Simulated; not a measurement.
Given:

```
CELL_PARAMETERS angstrom
      4.16762     0.00000     0.00000
     -2.08381     3.67393     0.00000
      0.00000     0.00000     6.82527
ATOMIC_POSITIONS crystal
  Cd 0.00000 0.00000 0.00000
  I  0.33319 0.66638 0.25552
  I  0.66681 0.33362 0.74448
```

No spin polarisation.

All numbers come from plane-wave PAW DFT at the PBE-D3(BJ) level (unnamed code 420 eV), no spin-orbit coupling, earlier PAW set. Settings: 9×9×5 k-points, 0.05 eV Fermi–Dirac smearing.

**Question.** Estimate the smallest direct gap.

**Answer.** 2.60 eV.

**Question.** What is the computed band gap?

**Answer.** 2.19 eV.

With I present, leaving out spin-orbit coupling can change the band edges. The cells carry an imposed strain or load. No phonon test of stability was made. The cell was made from CdI₂ in the CdI2 type structure (space group P-3m1, No. 164; layered, stacked along the Cartesian z axis) by this change: uniaxial strain ε_xx = −1.76 %.
